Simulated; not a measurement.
Output of an unnamed-code run (abridged):

```
WARN dft: RAYON_NUM_THREADS=1 ignored (pool sized by the plan → 1); use --threads N
Pseudopotentials: kind: paw
Pseudopotential: Sn, paw, valence charge 14
Crystal: 2 atoms, lattice volume = 68.925 Å³
Basis set: ecut = 420 eV, 1363 PW (Γ), exchange–correlation on 64×64×64 points (8 copies of the dense FFT grid, shifted against one another)
Bands: 18, of which v1, the nominal top of the filled ones, is band 14 counted from 1 (13 counted from 0)
Symmetry: 12 space group operations
Space group: R-3m (ITA 166), of the structure as read, at distance tolerance 4.1e-5 Å
k-points: 44 of 343
Initial density: superposition of atomic densities (neutral atoms: chi_scale 0, normalization atom), corrected by the library's trained network
Initial wavefunctions: pseudopotential atomic-orbital guess
Eigensolver: davidson
Functional: x = pbe(κ = 0.804, μ = 0.2195149727645171), c = pbe(β = 0.06672455060314922)
SCF iter   1: F=—  HF=-12048.359887 eV  |F-HF|=—  |Δ(HF+E_count)|=         —  Δρ=7.20e-4  dr2=3.16e-4  ethr=1.77e-3  ⟨swp⟩=6.1  Hψ=4294  notcnv=0
all-band conjugate gradients solve this SCF's bands
preconditioner: auto → none
SCF iter   2: F=—  HF=-12048.358877 eV  |F-HF|=—  |Δ(HF+E_count)|=   1.01e-3  Δρ=3.93e-4  dr2=1.43e-4  ethr=1.13e-6  ⟨swp⟩=2.0  Hψ=1914  notcnv=0
SCF iter   3: F=—  HF=-12048.358957 eV  |F-HF|=—  |Δ(HF+E_count)|=   8.03e-5  Δρ=1.39e-4  dr2=9.64e-6  ethr=5.12e-7  ⟨swp⟩=2.0  Hψ=1488  notcnv=0
SCF iter   4: F=—  HF=-12048.358993 eV  |F-HF|=—  |Δ(HF+E_count)|=   3.62e-5  Δρ=6.31e-5  dr2=2.30e-6  ethr=3.44e-8  ⟨swp⟩=2.0  Hψ=969  notcnv=0
iter 5 did not close the SCF: its close was put off for the readings that it lacked (scf_convergence_deferred on its scf_iter line)
SCF iter   5: F=-12048.358996 eV  HF=-12048.358996 eV  |F-HF|=6.60e-9  |Δ(HF+E_count)|=   2.90e-6  Δρ=5.96e-6  dr2=2.80e-8  ethr=8.20e-9  ⟨swp⟩=2.0  Hψ=1409  notcnv=0
SCF iter   6: F=-12048.358996 eV  HF=-12048.358996 eV  |F-HF|=6.76e-9  |Δ(HF+E_count)|=   2.70e-8  Δρ=2.92e-6  dr2=8.47e-9  ethr=1.00e-10  ⟨swp⟩=3.1  Hψ=2942  notcnv=0
SCF 1 converged in 6 iterations: F = -12048.358996 eV  dr2 = 8.47e-9
SCF converged after 6 iterations
Free energy (F): -12048.358996 eV
Harris-Foulkes:  -12048.358996 eV  (|F-HF|=6.76e-9)
Internal energy: -12048.358600 eV  (E = F + TS)
E sigma→0 (E₀):  -12048.358798 eV
Entropy (-TS):   -0.000396 eV (-0.198 meV/atom)
Fermi energy:    7.667635 eV
--- Per-component energies (eV) ---
  E_band       = -250.486266
  E_kinetic    = 374.827134
  E_local      = -2312.742033  (includes V_loc(G=0)·N_el)
  E_nonlocal   = -63.880523
  E_hartree    = 1329.250547
  E_xc         = -764.083620
  E_vxc        = -191.062547  (∫ρ·V_xc dr)
  E_paw        = -8276.026372  (= ΣΔE_a)
  E_vpaw       = -716.129162  (= ΣTr[D̂ρ^β])
  E_aug_tail   = -0.000001  (compensation charges beyond the density's cutoff)
  E_ewald      = -2335.703732
  E_smearing   = -0.000396  (= −TS)
  E_closure    = 0.000000  (closes the sum)
  Σ components = -12048.358996   (vs F -12048.358996, Δ=0.00e0)
--- Forces (eV/Å), atoms counted from 1 ---
  atom   1  Sn    -0.24507104    -0.24507104    -0.24507104
  atom   2  Sn     0.24507104     0.24507104     0.24507104
  max |Σ_I F_I| component: 8.33e-17 eV/Å
--- Stress (GPa, compression-positive) ---
        2.847649       0.667078       0.667078
        0.667078       2.847649       0.667078
        0.667078       0.667078       2.847649
  P = ⅓ Tr σ = 2.8476 GPa (28.476 kbar)
  The stress holds the Pulay correction. Without it, at fixed plane waves, as pw.x and ABINIT print it: P = 2.8200 GPa
--- Band table (eV; the first three rows and the last of 44) ---
  k-point 0: bands = ["-13.9683", "-13.9354", "-13.9354", "-13.8881", "-13.8881", "-13.5895", "-13.5895", "-13.5769", "-13.5769", "-13.5750", "-2.8248", "7.0293", "7.6259", "7.9032", "7.9032", "9.8010", "9.8010", "10.0394"]
  k-point 1: bands = ["-13.9783", "-13.9474", "-13.9309", "-13.8721", "-13.8703", "-13.6112", "-13.6056", "-13.5956", "-13.5591", "-13.5499", "-2.6314", "5.3047", "7.3366", "7.5511", "8.2734", "10.2333", "10.4323", "10.7730"]
  k-point 2: bands = ["-13.9922", "-13.9604", "-13.9193", "-13.8468", "-13.8454", "-13.6328", "-13.6287", "-13.6108", "-13.5450", "-13.5325", "-2.0840", "3.2614", "6.8446", "7.0444", "7.9410", "10.7243", "10.9884", "12.7254"]
  k-point 43: bands = ["-14.0111", "-13.9857", "-13.9214", "-13.8113", "-13.8014", "-13.6702", "-13.6634", "-13.6177", "-13.5187", "-13.5028", "-0.9761", "1.2712", "5.3920", "6.4068", "8.9304", "10.9078", "11.5324", "13.8762"]
```

The structure:

```
CELL_PARAMETERS angstrom
      0.00000     3.25423     3.25423
      3.25423     0.00000     3.25423
      3.25423     3.25423     0.00000
ATOMIC_POSITIONS crystal
  Sn 0.00443 0.00443 0.00443
  Sn 0.25000 0.25000 0.25000
```

Reconstruct the input of this run.

Other spellings and defaults could give the same log, and not every line can be read from it. The input that was run (DFT, PBE, plane waves, default PAW files):

Unnamed-code input:
```yaml
crystal:
  lattice:
    - [0.00000000, 3.25423400, 3.25423400]
    - [3.25423400, 0.00000000, 3.25423400]
    - [3.25423400, 3.25423400, 0.00000000]
  atoms:
    - { symbol: Sn, position_ang: [0.02886506, 0.02886506, 0.02886506] }
    - { symbol: Sn, position_ang: [1.62711700, 1.62711700, 1.62711700] }
basis:
  ecutwfc: 420.0
kpoints:
  mp_grid: { grid: [7, 7, 7] }
hamiltonian:
  xc: pbe
  pseudopotentials: { kind: paw }
scf:
  occupations: { method: fermi_dirac, width: 0.02 }
output:
  forces: true
  eigenvalues: true
  stress: true
```

The starting cell has typed, rounded lattice constants, without a prior relaxation at this level. Its lattice was rescaled by up to half a per cent. One atom was moved a little off its site on purpose. The unnamed code's pressure includes its estimate of the finite-basis (Pulay) stress.

The unnamed code is an electronic-structure program.
